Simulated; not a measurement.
Band gap (eV) along a series of related solids, from PBE (PAW).

```tsv
solid	PBE
BN (model structure, from the rocksalt type, Fm-3m, No. 225)	…
BP (model structure, from the rocksalt type, Fm-3m, No. 225)	0.00
BAs (model structure, from the rocksalt type, Fm-3m, No. 225)	0.00
```

Task: What belongs in the gaps?

Result: 
- BN (model structure, from the rocksalt type, Fm-3m, No. 225), PBE: 1.26

Spin–orbit coupling is included only where a level's name says +SOC; with heavier elements it mostly lowers gaps and can invert bands. Cells: PBE at the PBEsol cell. The program's density-functional and Hartree–Fock values are scalar-relativistic unless marked +SOC, with PAW data made under PBE.

A model structure was made by putting elements into a prototype or built by hand; it is no filed structure, need not be a known phase, and can be a saddle point held by its symmetry.
